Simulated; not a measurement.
A structure of rock-salt TiN (1 1 0) on polar orthorhombic HfO2 (1 1 0), 1 O on N sites at each interface (film strained to the substrate, started from cuts of the bulks and a machine-learned relaxation; slabs Hf12O26 and O2N16Ti18, which can lie off the formulas) off equilibrium:

```
CELL_PARAMETERS angstrom
      7.32944     0.00000    -0.04741
      0.00000     5.10122    -0.00041
     -0.14805    -0.00267    22.49136
ATOMIC_POSITIONS crystal
  Hf 0.84185 0.36318 0.07460
  Hf 0.58492 0.75408 0.17028
  Hf 0.07247 0.80943 0.15893
  Hf 0.31309 0.30364 0.09332
  O  0.37820 0.02429 0.15582
  O  0.80023 0.71139 0.02747
  O  0.56526 0.49167 0.10169
  O  0.44629 0.10084 0.02900
  O  0.86067 0.54394 0.15660
  O  0.78182 0.03510 0.16318
  O  0.05989 0.09652 0.09587
  O  0.10665 0.56604 0.07010
  Hf 0.34336 0.26069 0.24495
  Hf 0.04490 0.78788 0.33201
  Hf 0.53664 0.77140 0.32995
  Hf 0.83888 0.27930 0.23692
  O  0.88495 0.12458 0.31839
  O  0.29105 0.53762 0.17655
  O  0.99857 0.61225 0.25471
  O  0.09721 0.10027 0.22281
  O  0.31961 0.51082 0.31661
  O  0.28426 0.01411 0.32835
  O  0.56293 0.00657 0.25594
  O  0.59748 0.50826 0.24323
  Hf 0.81311 0.29676 0.40916
  Hf 0.56189 0.80128 0.48970
  Hf 0.01890 0.81721 0.48451
  Hf 0.30817 0.26478 0.40298
  O  0.34157 0.03710 0.47608
  O  0.78475 0.62627 0.35428
  O  0.48342 0.57976 0.41943
  O  0.57985 0.09149 0.38750
  O  0.80983 0.55992 0.47904
  O  0.78393 0.04657 0.48821
  O  0.04451 0.06493 0.41401
  O  0.10111 0.56079 0.41156
  O  0.48805 0.60940 0.56200
  O  0.10709 0.88107 0.56619
  O  0.47236 0.08205 0.63457
  N  0.80037 0.74037 0.63639
  N  0.13968 0.40192 0.63453
  N  0.14204 0.90429 0.69506
  N  0.47180 0.57790 0.69453
  N  0.80518 0.24289 0.69394
  N  0.14329 0.40861 0.76554
  N  0.47663 0.07502 0.76549
  N  0.81019 0.74333 0.76525
  N  0.81190 0.24635 0.83255
  N  0.14291 0.91367 0.83129
  N  0.48358 0.57274 0.83177
  N  0.81495 0.74969 0.90411
  N  0.14400 0.41605 0.90210
  N  0.48885 0.07425 0.90026
  O  0.47716 0.57710 0.95894
  N  0.81957 0.24365 0.97502
  N  0.15253 0.91402 0.95852
  Ti 0.30634 0.24063 0.69729
  Ti 0.64091 0.91382 0.69763
  Ti 0.97317 0.57026 0.69706
  Ti 0.29282 0.71560 0.62641
  Ti 0.63078 0.44234 0.63196
  Ti 0.98180 0.06087 0.63444
  Ti 0.97828 0.58060 0.83290
  Ti 0.31262 0.24325 0.83075
  Ti 0.64848 0.90748 0.83227
  Ti 0.97502 0.07688 0.76491
  Ti 0.31014 0.74100 0.76428
  Ti 0.64414 0.40952 0.76470
  Ti 0.65664 0.92206 0.97254
  Ti 0.99198 0.61315 0.96801
  Ti 0.32584 0.22608 0.95760
  Ti 0.65752 0.41036 0.90134
  Ti 0.97591 0.08679 0.90152
  Ti 0.31304 0.74385 0.89647
```

Method: PBE (plane waves to 420 eV, PAW). Spin–orbit coupling is left out; the runs are not spin-polarised. Its k-point mesh 4×5×1, Fermi–Dirac width 0.05 eV.

Q: What forces act on the atoms (eV/Å, in the order given), and what is the pressure?

A: 
| atom | Fx | Fy | Fz |
|---|---|---|---|
| Hf1 | -0.163 | -0.403 | -0.170 |
| Hf2 | -0.117 | -0.143 | -0.214 |
| Hf3 | -0.035 | 0.103 | -0.439 |
| Hf4 | 0.054 | -0.045 | 0.159 |
| O5 | -0.088 | 0.004 | 0.158 |
| O6 | -0.141 | 0.453 | 0.184 |
| O7 | 0.076 | 0.065 | 0.025 |
| O8 | 0.410 | -0.013 | -0.076 |
| O9 | -0.082 | 0.029 | 0.222 |
| O10 | 0.076 | 0.131 | -0.010 |
| O11 | 0.033 | -0.129 | -0.036 |
| O12 | 0.006 | -0.138 | -0.414 |
| Hf13 | 0.097 | -0.145 | -0.174 |
| Hf14 | -0.023 | -0.063 | -0.067 |
| Hf15 | 0.024 | -0.118 | -0.036 |
| Hf16 | -0.020 | -0.033 | -0.220 |
| O17 | -0.001 | -0.019 | 0.101 |
| O18 | 0.036 | 0.026 | 0.115 |
| O19 | -0.012 | -0.044 | 0.032 |
| O20 | -0.077 | 0.041 | 0.210 |
| O21 | -0.008 | 0.097 | 0.064 |
| O22 | -0.045 | 0.041 | 0.028 |
| O23 | 0.004 | 0.067 | -0.020 |
| O24 | 0.071 | -0.015 | 0.113 |
| Hf25 | -0.033 | -0.019 | 0.096 |
| Hf26 | 0.084 | 0.050 | -0.117 |
| Hf27 | -0.219 | 0.212 | -0.088 |
| Hf28 | 0.157 | -0.149 | 0.031 |
| O29 | -0.101 | -0.050 | 0.055 |
| O30 | 0.028 | 0.003 | -0.152 |
| O31 | -0.043 | -0.159 | 0.072 |
| O32 | -0.017 | 0.044 | -0.096 |
| O33 | 0.020 | -0.211 | 0.318 |
| O34 | 0.216 | 0.191 | 0.317 |
| O35 | -0.026 | 0.129 | 0.037 |
| O36 | 0.064 | -0.052 | 0.130 |
| O37 | -0.286 | -0.161 | 0.514 |
| O38 | 0.251 | 0.008 | 0.366 |
| O39 | 0.138 | -0.001 | 0.358 |
| N40 | 0.020 | 0.098 | -0.258 |
| N41 | -0.071 | 0.103 | -0.274 |
| N42 | -0.033 | -0.018 | 0.210 |
| N43 | 0.155 | -0.024 | 0.236 |
| N44 | -0.044 | 0.067 | 0.193 |
| N45 | -0.152 | 0.025 | -0.117 |
| N46 | 0.186 | -0.028 | -0.082 |
| N47 | -0.113 | 0.081 | -0.031 |
| N48 | 0.107 | 0.022 | 0.000 |
| N49 | 0.180 | -0.110 | 0.012 |
| N50 | -0.200 | 0.153 | -0.092 |
| N51 | 0.133 | 0.006 | -0.231 |
| N52 | 0.379 | -0.025 | -0.391 |
| N53 | -0.166 | -0.026 | -0.094 |
| O54 | 0.123 | -0.013 | -0.039 |
| N55 | -0.080 | -0.099 | -0.339 |
| N56 | 0.387 | 0.395 | 0.111 |
| Ti57 | 0.090 | 0.176 | -0.175 |
| Ti58 | 0.065 | 0.072 | -0.355 |
| Ti59 | -0.123 | -0.126 | -0.208 |
| Ti60 | -0.327 | -0.027 | 0.150 |
| Ti61 | -0.032 | 0.217 | 0.178 |
| Ti62 | 0.178 | -0.229 | 0.139 |
| Ti63 | 0.112 | -0.222 | 0.504 |
| Ti64 | -0.018 | 0.107 | 0.509 |
| Ti65 | -0.380 | 0.271 | 0.842 |
| Ti66 | 0.036 | 0.161 | -0.263 |
| Ti67 | 0.028 | 0.087 | -0.974 |
| Ti68 | -0.023 | -0.172 | -0.549 |
| Ti69 | 0.120 | -0.016 | -0.249 |
| Ti70 | -0.314 | 0.150 | -0.438 |
| Ti71 | -0.359 | -0.386 | -0.325 |
| Ti72 | -0.297 | -0.010 | 0.179 |
| Ti73 | 0.248 | -0.194 | 0.369 |
| Ti74 | -0.122 | -0.053 | 0.478 |

Pressure: 0.91 GPa.
